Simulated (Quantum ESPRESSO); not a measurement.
A worked fit of the energy against the vacuum, with one run withheld: a (111) slab of Ge (cut from a parent of space group no. 227; 4 atoms in the cell)

```xyz
4
Lattice="4.0208 0.0000 0.0000 2.0104 3.4821 0.0000 0.0000 0.0000 35.7452" Properties=species:S:1:pos:R:3 pbc="T T T"
Ge     1.5078     0.8705    15.0000
Ge     1.5078     0.8705    17.4623
Ge     3.5182     2.0312    18.2830
Ge     3.5182     2.0312    20.7452
```

Method: PBE, PSlibrary PAW (PBE) pseudopotentials (plane waves; Quantum ESPRESSO).

Base settings: ecutwfc = 30 Ry; ecutrho = 180 Ry; occupations = smearing; smearing = fermi-dirac; degauss = 0.000734986 Ry; potentials = {Ge: Ge.pbe-n-kjpaw_psl.1.0.0.UPF}; K_POINTS = automatic 3 3 1 0 0 0; conv_thr = 1e-10 Ry; mixing_beta = 0.5.

The last step of the ladder, which sets the zero, is vacuum between outermost atoms (Å) = 30.0.

The starting cell has typed, rounded lattice constants, without a prior relaxation at this level. The slab is cut from that crystal, and its faces are unrelaxed. The cut goes through the (111) double layers, so each outermost atom keeps one bond and has three dangling ones, unlike the usual (111) face with one dangling bond per surface atom. Its lattice was rescaled by up to half a per cent. Spin polarisation is off, though cut faces can carry moments; the slab shows no gap. Without a gap this mesh is coarse (it stands for a supercell whose shortest in-plane vector is 12 Å).

The differences are negative here: closer images bind.

An empirical form: the interaction of two facing surfaces decays exponentially with the gap, by the tails of the wave functions or, on ionic faces, by the in-plane pattern of charges: ln|ΔF| = a + b·d. One k-point is taken across the vacuum.

| vacuum (Å) | size of F less the last step's (meV/atom) | ln of it |
|---|---|---|
| 4.0 | 45.50 | 3.818 |
| 5.0 | 13.37 | 2.593 |
| 6.0 | 4.61 | 1.528 |
| 7.0 | ? | ? |
| 8.0 | 0.53 | -0.635 |

Task: Fit the line to the 4 rows given and predict the withheld one.

Result: Means: x̄ = 5.7500, ȳ = 1.8260. Σ(x − x̄)(y − ȳ) = -9.673 and Σ(x − x̄)² = 8.750, so b = -1.105 and a = ȳ − b·x̄ = 8.1798; the decay length is 0.90 Å. The largest residual of the fitted rows is 0.062. At x = 7.0 the line gives 0.445, that is 1.56 meV/atom. The run gave 1.58 meV/atom, a miss of 0.02 meV/atom (1 %). The table is a window of a longer ladder. The rows were chosen because the form fits them, the withheld one included, so this shows the method and is no test of the form.

Left out of this page: 7 runs of the series outside the window shown, repeating another row's setting, or not comparable.
